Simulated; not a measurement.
**A computed series for C: point defects**

The parent structure is an 8-atom supercell of C in the graphite type structure (space group P6_3/mmc, No. 194; a = 2.455 Å, c = 6.671 Å; layered, stacked along the Cartesian z axis) at its relaxed geometry.

One neutral defect a cell, atoms relaxed at fixed cell.

The values are results of r2SCAN+rVV10, PAW, 500 eV (scalar-relativistic without spin-orbit coupling), not measurements.

| variant | pressure |
|---|---|
| perfect supercell | 0.0 GPa |
| C vacancy | … |
| Li interstitial (started 1.80 Å from the nearest host atom) | … |
| H interstitial (started 1.80 Å from the nearest host atom), symmetric start | 6.6 GPa |
| As on a C site, symmetric start | 81.6 GPa |
| Li interstitial (started 1.86 Å from the nearest host atom) | … |

Question: What belongs in the blanks?

Answer: 
- C vacancy, pressure: -3.1 GPa
- Li interstitial (started 1.80 Å from the nearest host atom), pressure: 8.8 GPa
- Li interstitial (started 1.86 Å from the nearest host atom), pressure: 8.9 GPa

In both Li runs the carbon layers slid from AB to AA stacking, and in the As run close to it. In the vacancy run they slid to the other AB registry, where the vacant site no longer faces an atom of the next layer, and in the H run they slid part of the way. The cell is small, so the values are those of an ordered compound at a high defect concentration; dilute-limit values will differ. The mesh was chosen for an insulator and is coarse for the gapless case. Defects with a symmetric start kept the site's symmetry and may sit on a saddle; the others started slightly shaken. The final runs are not spin-polarised.
